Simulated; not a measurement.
LiCl: response to strain

The reference is LiCl in the rock salt structure (space group Fm-3m, No. 225; a = 5.150 Å). Axes: x, y, z lie along the cube axes.

Strains are applied to the cell and any free atomic positions relax; under biaxial strain the out-of-plane vector relaxes too.

Computed with PBE (plane waves to 420 eV, PAW, no spin-orbit coupling).

Notes on the quantities. in-plane stress: mean in-plane stress (compression positive).

```tsv
change	volume per atom	in-plane stress	band gap
base	17.08 Å³	–	6.26 eV
biaxial strain −3.00 %, plane normal [001], relaxed out of plane	16.52 Å³	+2.0 GPa	6.37 eV
biaxial strain −2.50 %, plane normal [001], relaxed out of plane	16.61 Å³	[?]	6.35 eV
biaxial strain −2.00 %, plane normal [001], relaxed out of plane	16.70 Å³	+1.3 GPa	6.33 eV
biaxial strain −1.00 %, plane normal [001], relaxed out of plane	16.88 Å³	+0.6 GPa	6.29 eV
biaxial strain −0.50 %, plane normal [001], relaxed out of plane	16.98 Å³	+0.3 GPa	6.27 eV
biaxial strain +0.50 %, plane normal [001], relaxed out of plane	17.18 Å³	-0.3 GPa	6.22 eV
biaxial strain +1.50 %, plane normal [001], relaxed out of plane	[?]	[?]	[?]
biaxial strain +2.00 %, plane normal [001], relaxed out of plane	17.48 Å³	-0.9 GPa	6.10 eV
biaxial strain +3.00 %, plane normal [001], relaxed out of plane	17.70 Å³	-1.3 GPa	6.02 eV
```

Task: Complete the table.

Result: 
- biaxial strain −2.50 %, plane normal [001], relaxed out of plane, in-plane stress: +1.6 GPa
- biaxial strain +1.50 %, plane normal [001], relaxed out of plane, volume per atom: 17.38 Å³
- biaxial strain +1.50 %, plane normal [001], relaxed out of plane, in-plane stress: -0.7 GPa
- biaxial strain +1.50 %, plane normal [001], relaxed out of plane, band gap: 6.14 eV

Whether these cells are dynamically stable was not tested.

The program is a code for electronic structure.
